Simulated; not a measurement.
Starting geometry of a relaxation of a model of amorphous zirconia (Zr16O32), as a machine-learned potential (CHGNet) left it. It is a model cell: composition and starting density were chosen by hand, and all elements were melted together.

```yaml
crystal:
  lattice:
    - [8.69164, 0.00000, 0.00000]
    - [0.00000, 8.69164, 0.00000]
    - [0.00000, 0.00000, 8.69164]
  atoms:
    - { symbol: Zr, position: [0.00123, 0.10185, 0.85695] }
    - { symbol: Zr, position: [0.85066, 0.77947, 0.54325] }
    - { symbol: Zr, position: [0.07491, 0.45099, 0.57627] }
    - { symbol: Zr, position: [0.23263, 0.91357, 0.60075] }
    - { symbol: Zr, position: [0.55727, 0.98745, 0.38564] }
    - { symbol: Zr, position: [0.90892, 0.12697, 0.45587] }
    - { symbol: Zr, position: [0.55617, 0.55134, 0.05292] }
    - { symbol: Zr, position: [0.24314, 0.63331, 0.28553] }
    - { symbol: Zr, position: [0.84718, 0.80114, 0.14000] }
    - { symbol: Zr, position: [0.66400, 0.13108, 0.05726] }
    - { symbol: Zr, position: [0.52775, 0.56565, 0.50947] }
    - { symbol: Zr, position: [0.41142, 0.23078, 0.75637] }
    - { symbol: Zr, position: [0.17182, 0.60573, 0.91844] }
    - { symbol: Zr, position: [0.20862, 0.24672, 0.25690] }
    - { symbol: Zr, position: [0.76144, 0.42931, 0.77871] }
    - { symbol: Zr, position: [0.34002, 0.93691, 0.06394] }
    - { symbol: O, position: [0.76197, 0.59087, 0.13919] }
    - { symbol: O, position: [0.97778, 0.55602, 0.79324] }
    - { symbol: O, position: [0.14686, 0.09333, 0.06550] }
    - { symbol: O, position: [0.84365, 0.26250, 0.94758] }
    - { symbol: O, position: [0.63938, 0.61677, 0.83948] }
    - { symbol: O, position: [0.83871, 0.96572, 0.97031] }
    - { symbol: O, position: [0.72499, 0.15404, 0.28746] }
    - { symbol: O, position: [0.07681, 0.67614, 0.48266] }
    - { symbol: O, position: [0.21605, 0.82969, 0.84389] }
    - { symbol: O, position: [0.36864, 0.69447, 0.05053] }
    - { symbol: O, position: [0.47838, 0.54195, 0.28504] }
    - { symbol: O, position: [0.42167, 0.06049, 0.57034] }
    - { symbol: O, position: [0.57208, 0.35672, 0.63369] }
    - { symbol: O, position: [0.14114, 0.07921, 0.42446] }
    - { symbol: O, position: [0.79115, 0.54534, 0.55982] }
    - { symbol: O, position: [0.93161, 0.26332, 0.66320] }
    - { symbol: O, position: [0.64024, 0.76273, 0.43314] }
    - { symbol: O, position: [0.37151, 0.71504, 0.58298] }
    - { symbol: O, position: [0.55434, 0.33639, 0.95133] }
    - { symbol: O, position: [0.20938, 0.44442, 0.11885] }
    - { symbol: O, position: [0.25730, 0.43079, 0.76595] }
    - { symbol: O, position: [0.07073, 0.71427, 0.11921] }
    - { symbol: O, position: [0.48169, 0.05454, 0.90961] }
    - { symbol: O, position: [0.90537, 0.89359, 0.34132] }
    - { symbol: O, position: [0.72693, 0.00619, 0.55850] }
    - { symbol: O, position: [0.32898, 0.85495, 0.30539] }
    - { symbol: O, position: [0.60360, 0.90494, 0.14688] }
    - { symbol: O, position: [0.98945, 0.94254, 0.65999] }
    - { symbol: O, position: [0.42106, 0.13813, 0.21454] }
    - { symbol: O, position: [0.27161, 0.42802, 0.43919] }
    - { symbol: O, position: [0.00021, 0.33519, 0.37385] }
    - { symbol: O, position: [0.20737, 0.12158, 0.74892] }
```

All values below come from PBE, scalar-relativistic without spin-orbit coupling (plane waves to 420 eV, PAW). Sampling: one k-point at (1/4, 1/4, 1/4); Fermi-Dirac width 0.02 eV; no spin polarisation. The cell may change its volume and shape.

Bonds are counted up to Zr-Zr 3.41 Å, Zr-O 2.70 Å, O-O 1.58 Å. Two cations that share two anions don't count as bonded, nor two that share one unless they lie closer than Zr-Zr 3.32 Å.

**Question.** What does the relaxation do?

**Answer.** The energy falls by 34 meV/atom in 13 steps, and the largest force component goes from 0.45 to 0.024 eV/Å. Self-consistency was reached. The volume changes by -4.6 %, to 626.1 Å³ (the energy change holds a step of up to some meV/atom where a fresh plane-wave basis is taken at the new cell). Stress components of up to 0.1 GPa stay. Mean coordination at one set of cut-offs (metal atoms count anions alone where O, N, F or Cl are present): Zr 6.38 to 6.50, O 3.19 to 3.25.

**Question.** Which 12 atoms move most, and how (Å, apart from the cell's own change and a common shift)?

**Answer.** 
```tsv
atom	dx	dy	dz
O17	0.07	-0.24	-0.53
Zr11	0.11	0.12	0.45
O21	-0.38	-0.09	-0.18
O33	-0.09	0.08	0.33
O34	-0.28	-0.09	-0.12
Zr15	0.13	0.08	0.26
O40	-0.27	-0.10	-0.06
Zr4	0.06	0.19	-0.21
Zr9	0.04	-0.21	-0.18
O27	0.11	-0.03	0.22
O22	0.09	-0.19	-0.14
Zr7	-0.08	-0.09	0.20
```
